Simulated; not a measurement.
## Effect of biaxial strain +0.28 %, plane normal [001], relaxed out of plane on HfO2

The reference is HfO₂ in the fluorite structure (space group Fm-3m, No. 225; a = 5.058 Å). Axes: x, y, z lie along the cube axes.

Now apply this change: tensile biaxial strain of 0.28 % in the plane normal to [001], as in epitaxy on a mismatched substrate; the out-of-plane cell vector and the atoms relax.

The values are results of plane-wave PAW DFT at the r2SCAN level (unnamed code 500 eV), no SOC, not measurements. Settings: 11×11×11 k-points, 0.05 eV Fermi–Dirac smearing.

| quantity | base | changed | shift |
|---|---|---|---|
| volume per atom | 10.79 Å³ | 10.84 Å³ | +0.05 Å³ |
| space group | Fm-3m (No. 225) | I4/mmm (No. 139) | – |
| shortest interatomic distance | 2.190 Å | 2.194 Å | +0.0034 Å |
| energy relative to the base (free energy F) | 0 meV/atom | +0.4 meV/atom | +0.4 meV/atom |
| pressure (mean of the normal stresses, compression positive) | 0.00 GPa | -1.23 GPa | -1.23 GPa |
| band gap | 4.30 eV | 4.26 eV | -0.04 eV |
| gap character | direct at X | direct at M | – |
| electron mass | 1.1 mₑ along k, 0.76 mₑ across (at X) | 1.3 mₑ along k, 0.76 mₑ across (at M) | – |
| hole mass | 0.28 mₑ along k, 2.9 mₑ across (at X) | 0.28 mₑ along k, 2.9 mₑ across (at M) | – |
| out-of-plane strain | – | -0.10 % | – |

Spin-orbit coupling, missing from the scalar runs, can matter with Hf. Masses are band curvatures over ±0.01 Å⁻¹ around the edge. Along k means along the line from Γ to the band edge. Stability against distortions was not tested. This is not the structure that HfO2 has at room temperature and ambient pressure. Labels are those of the standard path for the cell's own space group: M of the strained cell is the cubic X point along z.
